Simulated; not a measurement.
```cif
data_Se4Sn4
_chemical_formula_sum 'Se4 Sn4'
_space_group_name_H-M_alt 'Fm-3m'
_space_group_IT_number 225
_space_group_name_Hall '-F 4 2 3'
_cell_length_a 5.89665
_cell_length_b 5.89665
_cell_length_c 5.89665
_cell_angle_alpha 90.000
_cell_angle_beta 90.000
_cell_angle_gamma 90.000
loop_
_atom_site_label
_atom_site_type_symbol
_atom_site_symmetry_multiplicity
_atom_site_Wyckoff_symbol
_atom_site_fract_x
_atom_site_fract_y
_atom_site_fract_z
_atom_site_occupancy
Se1 Se 4 a 0.00000 0.00000 0.00000 1
Sn1 Sn 4 b 0.50000 0.50000 0.50000 1
```
(The calculation used a cell of 2 atoms; values per cell refer to that cell.)

The cell was generated from a structure type, relaxed within its symmetry, and need not be the phase found at ambient conditions. The cell is fixed at its relaxed static size. Melting and transitions to other phases are not modelled. An odd repeat of the supercell leaves out some zone-boundary points, where instabilities often lie.

Problem. Is this phase dynamically stable in the harmonic approximation, and at 300, 600 K by the stochastic self-consistent harmonic approximation in a 3×3×3 supercell, LDA? Give the softest mode in each case.

Solution. Harmonic: softest mode 45 cm⁻¹ at q = (0.00, 0.33, 0.33), so stable at the wave vectors of the supercell. 300 K: stable, softest second derivative of the free energy 43 cm⁻¹ (error under 1) at q = (0.00, 0.33, 0.33), at 0.5 GPa in this cell. 600 K: stable, softest second derivative of the free energy 42 cm⁻¹ (error under 1) at q = (0.00, 0.33, 0.33), at 1.2 GPa in this cell. The verdict is statistical, holds for these wave vectors and this fixed cell alone, and errs towards stability where frames are few. Wave vectors are fractions of the primitive cell's reciprocal vectors.
